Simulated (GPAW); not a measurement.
## Convergence study of the plane-wave cutoff for CuZn (P4mm, 2 atoms in the cell)

```xyz
2
Lattice="2.9411 0.0000 0.0000 0.0000 2.9411 0.0000 0.0000 0.0000 2.9411" Properties=species:S:1:pos:R:3 pbc="T T T"
Zn     1.4706     1.4706     1.5206
Cu     0.0000     0.0000     0.0000
```

Method: PBE, GPAW PAW datasets PBE (gpaw-data 1.0.1) (plane waves; GPAW).

Base settings: mode = pw; ecut = 800 eV; xc = PBE; kpts = 4 4 4; mesh shift (steps) = 0 0 0; occupations.name = methfessel-paxton; occupations.width = 0.1 eV; occupations.order = 0; nbands = -6; convergence.density = 1e-05 e/electron.

The second cell is the first with its lattice scaled by 0.98.

The mesh stays at the base's, so the ladder's end is converged at best in this setting alone.

Only quantities that move along the ladder and can be compared are tabulated.

The count of work is k-points × plane waves × bands × iterations; it is no time. 

The starting cell has typed, rounded lattice constants, without a prior relaxation at this level. Its lattice was rescaled by up to half a per cent. One atom was moved a little off its site on purpose. Spin polarisation is off. Without a gap this mesh is coarse (it stands for a supercell whose shortest vector is 12 Å).

```tsv
ecut	free energy less the last step's (meV/atom)	energy of the compressed cell less the first (meV/atom)	pressure (GPa)	count of work / last
280 eV	300.04	29.73	-1.50	0.084
320 eV	239.98	32.66	-1.93	0.072
360 eV	172.93	31.36	-2.98	0.095
400 eV	109.97	29.78	-2.53	0.093
440 eV	60.29	32.68	-0.91	0.12
480 eV	33.74	32.71	0.87	0.15
560 eV	21.97	31.97	2.41	0.17
640 eV	19.54	31.94	2.15	0.20
720 eV	12.35	32.07	1.89	0.26
800 eV	5.70	31.94	2.05	0.26
880 eV	1.98	31.96	2.27	0.39
960 eV	0.58	31.97	2.40	0.37
1080 eV	0.12	31.93	2.48	0.41
1200 eV	0.07	31.93	2.47	0.54
1400 eV	0.03	31.94	2.48	0.64
1600 eV	0.02	31.94	2.47	0.86
1920 eV	0.00	31.93	2.49	1.0
```

Coarsest ecut that holds the pressure within 0.05 GPa of the last step, with all finer ones: 1080 eV, at 0.41 of the last step's count of work; the step before is off by 0.09 GPa.

Coarsest ecut that holds the energy of the compressed cell less the first within 0.2 meV/atom of the last step, with all finer ones: 560 eV, at 0.17 of the last step's count of work; the step before is off by 0.78 meV/atom.

Coarsest ecut that holds the free energy within 5 meV/atom of the last step, with all finer ones: 880 eV, at 0.39 of the last step's count of work; the step before is off by 5.7 meV/atom.

The energy difference between the two cells stays within 1 meV/atom of the last step's from 440 eV on, the total only from 960 eV on: much of the error is common to both cells and cancels.

At the lowest cutoff the pressure lies 4.0 GPa under the last step's, the usual sign of Pulay stress in an incomplete plane-wave basis.
